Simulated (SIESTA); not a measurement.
## Input and output of a self-consistent single point for Rb2PtCl6 (Fm-3m, 9 atoms in the cell) (SIESTA)

Method: GGA PBEsol, numerical atomic orbitals DZP, PseudoDojo PBEsol standard norm-conserving potentials (rewritten from UPF to PSML) run with SIESTA.

The input file:

```
# files in the folder: Rb.psml Pt.psml Cl.psml (PseudoDojo PBEsol standard)
SystemName  Rb2PtCl6
SystemLabel rb2ptcl6

NumberOfAtoms                9
NumberOfSpecies              3
%block ChemicalSpeciesLabel
  1 37 Rb
  2 78 Pt
  3 17 Cl
%endblock ChemicalSpeciesLabel
LatticeConstant              7.053136 Ang
%block LatticeVectors
     0.000000000    0.707106739    0.707106739
     0.707106739    0.000000000    0.707106739
     0.707106739    0.707106739    0.000000000
%endblock LatticeVectors
AtomicCoordinatesFormat      ScaledCartesian
%block AtomicCoordinatesAndAtomicSpecies
     0.353553370    0.353553370    0.353553370  1
     1.060660109    1.060660109    1.060660109  1
     0.000000000    0.000000000    0.000000000  2
     0.707106739    1.083089535    0.707106739  3
     0.707106739    0.331123944    0.707106739  3
     0.331123944    0.707106739    0.707106739  3
     1.083089535    0.707106739    0.707106739  3
     0.707106739    0.707106739    1.083089535  3
     0.707106739    0.707106739    0.331123944  3
%endblock AtomicCoordinatesAndAtomicSpecies

XC.functional                GGA
XC.authors                   PBEsol
PAO.BasisSize                DZP
PAO.EnergyShift              0.01 Ry
MeshCutoff                   350 Ry
%block kgrid.MonkhorstPack
    3   0   0  0.0
    0   3   0  0.0
    0   0   3  0.0
%endblock kgrid.MonkhorstPack
OccupationFunction           FD
ElectronicTemperature        10 K

MaxSCFIterations             150
SCF.Mixer.Method             Pulay
SCF.Mixer.Weight             0.25
SCF.Mixer.History            8
SCF.DM.Tolerance             1.0E-05
Diag.ParallelOverK           true
WriteForces                  true
Charge.Mulliken              end
```

Output (repeated stretches shortened):

```
reinit: Reading from file input.fdf

reinit: System Name: Rb2PtCl6
reinit: System Label: rb2ptcl6

coor:   Atomic-coordinates input format  =     Cartesian coordinates
coor:                                          (in units of alat)

siesta: Atomic coordinates (Bohr) and species
siesta:      4.71233   4.71233   4.71233  1        1
siesta:     14.13700  14.13700  14.13700  1        2
siesta:      0.00000   0.00000   0.00000  2        3
siesta:      9.42467  14.43595   9.42467  3        4
siesta:      9.42467   4.41338   9.42467  3        5
siesta:      4.41338   9.42467   9.42467  3        6
siesta:     14.43595   9.42467   9.42467  3        7
siesta:      9.42467   9.42467  14.43595  3        8
siesta:      9.42467   9.42467   4.41338  3        9

siesta: System type = bulk

initatomlists: Number of atoms, orbitals, and projectors:      9   115   176

siesta: ******************** Simulation parameters ****************************
redata: Spin configuration                          = none
redata: Time-Reversal Symmetry                      = T
redata: Number of Atomic Species                    =        3
redata: Mesh Cutoff                                 =   350.0000 Ry
redata: Net charge of the system                    =     0.0000 |e|
redata: Min. number of SCF Iter                     =        0
redata: Max. number of SCF Iter                     =      150
redata: SCF convergence failure will abort job
redata: SCF mix quantity                            = Hamiltonian
redata: Mix DM or H after convergence               =   F
redata: Recompute H after scf cycle                 =   F
redata: Mix DM in first SCF step                    =   T
redata: No kicks to SCF
redata: DM Mixing Weight for Kicks                  =     0.5000
redata: Require Harris convergence for SCF          =   F
redata: Harris energy tolerance for SCF             =     0.000100 eV
   [... lines left out ...]
diag: Parallel distribution                         =     1 x     1
diag: Used triangular part                          = Lower
diag: Absolute tolerance                            =  0.100E-15
diag: Orthogonalization factor                      =  0.100E-05
diag: Memory factor                                 =  1.0000

superc: Internal auxiliary supercell:     5 x     5 x     5  =     125
superc: Number of atoms, orbitals, and projectors:   1125  14375  22000

                        Single-point calculation

superc: Internal auxiliary supercell:     5 x     5 x     5  =     125
superc: Number of atoms, orbitals, and projectors:   1125  14375  22000

outcell: Unit cell vectors (Ang):
        0.000000    4.987320    4.987320
        4.987320    0.000000    4.987320
        4.987320    4.987320    0.000000

outcell: Cell vector modules (Ang)   :    7.053136    7.053136    7.053136
outcell: Cell angles (23,13,12) (deg):     60.0000     60.0000     60.0000
outcell: Cell volume (Ang**3)        :    248.1028
new_DM -- step:     1
Initializing Density Matrix...

Attempting to read DM from file... Failed...
DM filled with atomic data:

InitMesh: MESH = 72 x 72 x 72 = 373248
InitMesh: Mesh cutoff (required, used) =   350.000   432.010 Ry

stepf: Fermi-Dirac step function
        iscf     Eharris(eV)        E_KS(eV)     FreeEng(eV)     dDmax    Ef(eV) dHmax(eV)
   scf:    1    -7601.222229    -7668.059725    -7668.059725  1.481497 -1.683589 37.838639
   scf:    2    -7697.040048    -7698.849567    -7698.849567  0.892334 -4.762553  3.701746
   scf:    3    -7700.235596    -7699.909613    -7699.909613  0.073601 -4.470829  1.280834
   scf:    4    -7700.116788    -7700.039004    -7700.039004  0.072887 -4.848828  0.330074
   scf:    5    -7700.055410    -7700.050069    -7700.050069  0.026293 -4.899629  0.225144
   scf:    6    -7700.051407    -7700.051630    -7700.051630  0.005783 -4.924567  0.066134
   scf:    7    -7700.052111    -7700.051897    -7700.051897  0.003291 -4.921882  0.025038
   scf:    8    -7700.051919    -7700.051915    -7700.051915  0.000708 -4.916766  0.002265
   scf:    9    -7700.051915    -7700.051915    -7700.051915  0.000069 -4.916418  0.003215
   scf:   10    -7700.051916    -7700.051915    -7700.051915  0.000067 -4.916587  0.000025
   scf:   11    -7700.051915    -7700.051915    -7700.051915  0.000003 -4.916583  0.000010
SCF Convergence by DM+H criterion
max |DM_out - DM_in|         :     0.0000025583
max |H_out - H_in|      (eV) :     0.0000098168
SCF cycle converged after 11 iterations

Using DM_out to compute the final energy and forces

siesta: E_KS(eV) =            -7700.0519

siesta: E_KS - E_eggbox =     -7700.0519

siesta: Atomic forces (eV/Ang):
     1   -0.000002   -0.000002   -0.000002
     2    0.000002    0.000002    0.000002
     3    0.000000    0.000000    0.000000
     4   -0.000033   -0.076747   -0.000033
     5    0.000033    0.076747    0.000033
     6    0.076747    0.000033    0.000033
     7   -0.076747   -0.000033   -0.000033
     8   -0.000033   -0.000033   -0.076747
     9    0.000033    0.000033    0.076747
   Tot   -0.000000   -0.000000    0.000000
   Max    0.076747
   Res    0.036179    sqrt( Sum f_i^2 / 3N )
   Max    0.076747    constrained

Stress tensor Voigt[x,y,z,yz,xz,xy] (kbar):       11.06       11.06       11.06       -0.01       -0.01       -0.01
(Free)E + p*V (eV/cell)    -7701.7643
Target enthalpy (eV/cell)    -7700.0519

siesta: Program's energy decomposition (eV):
siesta: Ebs     =     -1468.455076
siesta: Eions   =     11195.986419
siesta: Ena     =      2321.800553
siesta: Ekin    =      2322.542625
siesta: Enl     =       522.659173
siesta: Eso     =         0.000000
siesta: Edftu   =         0.000000
siesta: DEna    =        74.919180
siesta: DUscf   =         4.154185
siesta: DUext   =         0.000000
siesta: Ex      =     -1615.283084
siesta: Ec      =      -134.858128
siesta: Exc     =     -1750.141212
siesta: Eharris =     -7700.051915
siesta: Etot    =     -7700.051915
siesta: FreeEng =     -7700.051915

siesta: Atomic forces (eV/Ang):
siesta:      1   -0.000002   -0.000002   -0.000002
siesta:      2    0.000002    0.000002    0.000002
siesta:      3    0.000000    0.000000    0.000000
siesta:      4   -0.000033   -0.076747   -0.000033
siesta:      5    0.000033    0.076747    0.000033
siesta:      6    0.076747    0.000033    0.000033
siesta:      7   -0.076747   -0.000033   -0.000033
siesta:      8   -0.000033   -0.000033   -0.076747
   [... lines left out ...]
siesta: Cell volume =        248.102819 Ang**3
siesta:         -11.05779170         -8.42925475  kBar
   [... lines left out ...]
              0.221
   2  9.008   2.003   0.382  -0.056   2.005   2.005   2.005   0.221   0.221
              0.221

Species: Pt
Atom  Qatom  Qorb
               5s      6s      6s      5py     5pz     5px     6py     6pz
               6px     5dxy    5dyz    5dz2    5dxz    5dx2-y2 5dxy    5dyz
               5dz2    5dxz    5dx2-y2
   3 18.047   1.989   0.888  -0.126   1.995   1.995   1.995   0.355   0.355
              0.355   1.773   1.773   1.063   1.773   1.063   0.176   0.176

              0.134   0.176   0.134

Species: Cl
Atom  Qatom  Qorb
               3s      3s      3py     3pz     3px     3py     3pz     3px
               3Pdxy   3Pdyz   3Pdz2   3Pdxz   3Pdx2-y2
   4  6.990   1.739   0.088   1.305   1.877   1.877   0.075  -0.017  -0.017
              0.018   0.018   0.008   0.003   0.015
   5  6.990   1.739   0.088   1.305   1.877   1.877   0.075  -0.017  -0.017
   [... 9 lines left out ...]

mulliken: Qtot =       78.000

Mulliken Atomic Populations:
Atom #   charge [q] valence [e]  Species
     1    -0.007798    9.007798  Rb
     2    -0.007798    9.007798  Rb
     3    -0.046862   18.046862  Pt
     4     0.010410    6.989590  Cl
     5     0.010410    6.989590  Cl
     6     0.010410    6.989590  Cl
     7     0.010410    6.989590  Cl
     8     0.010410    6.989590  Cl
     9     0.010410    6.989590  Cl
 Total    -0.000000
```

The run converged in 11 iterations.

The starting cell comes from a database of computed structures (which also holds hypothetical and non-ambient phases and stackings), without a prior relaxation at this level. Values carry the incompleteness of an atom-centred basis.

Cost on one core of a shared machine: roughly 50 s.
